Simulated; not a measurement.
HgF (I4/mmm, No. 139; cell taken from a computed entry) was calculated with PBE-D4 (plane waves, PAW).

Settings: plane-wave cutoff 500 eV, scalar-relativistic PAW data made under PBE.

Computed at the level's own relaxed cell.

Task: Give the computed volume per atom, lattice constant a and c axis length.

Result: 
- volume per atom = 19.24 Å³/atom
- lattice constant a = 3.750 Å
- c axis length = 10.943 Å

Note: the relaxation could not lower the start's symmetry, so the cell can be a saddle point above a distorted one.

Spin–orbit coupling is not included; it can shift volumes and moduli of such heavy elements.

Static lattice: no zero-point or thermal effects.

It cost about 40 core-seconds (a rough figure) of CPU time.
